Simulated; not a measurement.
A structure of Zr-slab on MoSSe (a run towards one local minimum of the spacing) (MoSSe trigonal-prismatic (1H); facing atoms over hollows or bridges; layers strained to one cell) off equilibrium:

```xyz
7
Lattice="3.2171 0.0000 0.0000 -1.6086 2.7861 0.0000 0.0000 0.0000 31.8300" Properties=species:S:1:pos:R:3 pbc="T T T"
S      1.6086     0.9287     9.0000
Mo     0.0000     1.8574    10.5300
Se     1.6086     0.9287    12.2500
Zr     0.0000     0.0000    15.1500
Zr     1.6086     0.9287    17.7100
Zr     0.0000     0.0000    20.2700
Zr     1.6086     0.9287    22.8300
```

Computed with PBE+D3(BJ) (plane waves to 420 eV, PAW). No spin–orbit coupling; the runs are not spin-polarised. Its k-point mesh 15×15×1, Fermi–Dirac width 0.05 eV. A dipole correction is on.

Question: What forces act on the atoms (eV/Å, in the order given)?

Answer: 
| atom | Fx | Fy | Fz |
|---|---|---|---|
| S1 | 0.000 | 0.000 | 0.030 |
| Mo2 | 0.000 | 0.000 | -0.366 |
| Se3 | 0.000 | 0.000 | 0.845 |
| Zr4 | 0.000 | 0.000 | -0.150 |
| Zr5 | 0.000 | 0.000 | -0.412 |
| Zr6 | 0.000 | 0.000 | 0.495 |
| Zr7 | 0.000 | 0.000 | -0.443 |
